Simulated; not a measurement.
Ag on the (0001) surface of wurtzite GaN (2x2 Ga adatom at T4; a constructed slab, bottom: 3 H on 4 bottom sites), one in a cell of 36 Å², energies for each. Energies are against an atom of fcc Ag, without zero-point or thermal terms; each row is named by its start (#2, #3: further inequivalent places of a kind). No converged result for: 1 more start.

Host crystal: wurtzite GaN, with a band gap (PBE, scalar-relativistic without spin-orbit coupling).

These are PBE (plane waves to 420 eV, PAW) values and carry that method's errors.

Set-up: 45 atoms, 13.9 Å thick at the start with caps and adatoms under the adsorbate (thin: gaps and levels are the slab's own); mesh 4x4x1; 0.01 eV smearing; dipole correction on; 23 atoms held, the rest relaxed; each run with such symmetry as its start has; spin-polarised, no spin-orbit, no U, no dispersion correction.

A negative adsorption energy means that the adsorbate is more stable on the surface than in its reference. Starts that drift may end in the same place. Heights count from the host atoms within 0.3 Å of the top one. Moments of ungapped slabs depend on the mesh.

| starting site | E_ads (eV) | height (Å) | nearest host atom (Å) | bonded to | change of the vacuum step (eV) | lateral drift (Å) | moment (μB) |
|---|---|---|---|---|---|---|---|
| over Ga at depth 1.7 Å (the adsorbate broke or entered a bond of the host) | 0.40 | 0.34 | Ga 2.53 | 2 Ga | -0.36 | 0.2 | 0.1 |
| over Ga at depth 1.7 Å #2 (the adsorbate broke or entered a bond of the host) | 0.40 | 0.34 | Ga 2.53 | 2 Ga | -0.36 | 0.2 | 0.1 |
| hollow Ga-Ga-Ga | 0.40 | -0.05 | Ga 2.69 | 3 Ga | -0.62 | 0.0 | 0.0 |
| hollow Ga-Ga-Ga over Ga at depth 2.1 Å | 0.48 | 0.13 | Ga 2.67 | 3 Ga | -0.58 | 1.8 | 0.1 |
